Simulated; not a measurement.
A computed series for Mg3Sb2: element substitutions

Base system: Mg3Sb2 (space group P-3m1, No. 164).

```cif
data_Mg3Sb2
_chemical_formula_sum 'Sb2 Mg3'
_space_group_name_H-M_alt 'P 1'
_space_group_IT_number 1
_cell_length_a 4.59592
_cell_length_b 4.59592
_cell_length_c 7.27158
_cell_angle_alpha 90.000
_cell_angle_beta 90.000
_cell_angle_gamma 120.000
loop_
_space_group_symop_operation_xyz
  'x, y, z'
loop_
_atom_site_label
_atom_site_type_symbol
_atom_site_fract_x
_atom_site_fract_y
_atom_site_fract_z
_atom_site_occupancy
Sb1 Sb 0.33333 0.66667 0.22580 1
Sb2 Sb 0.66667 0.33333 0.77420 1
Mg1 Mg 0.00000 0.00000 0.00000 1
Mg2 Mg 0.33333 0.66667 0.63237 1
Mg3 Mg 0.66667 0.33333 0.36763 1
```

Each row replaces one element on all its sites; cell and atoms are relaxed.

Method: Kohn–Sham DFT with the PBE functional, run with PAW and 420 eV plane waves, no spin-orbit coupling.

```csv
variant,band gap,volume per atom,c/a ratio
base,0.15 eV,26.60 Å³,1.582
Sb → Sn,zero,26.51 Å³,1.383
Sb → Te,0.58 eV,38.08 Å³,2.220
Mg → Ca,0.80 eV,34.03 Å³,1.429
```

With Sb and Te present, leaving out spin-orbit coupling can change the band edges. Stability against distortions was not tested. As relaxed here, Mg3Sn2, Mg3Te2 and Ca3Sb2 are hypothetical phases, not in the database extracts checked. Mg3Te2 changed shape or symmetry markedly on relaxing and may have left the parent's structure type. A zero or small gap of Mg3Sb2 can be the functional's error rather than a property of the material.
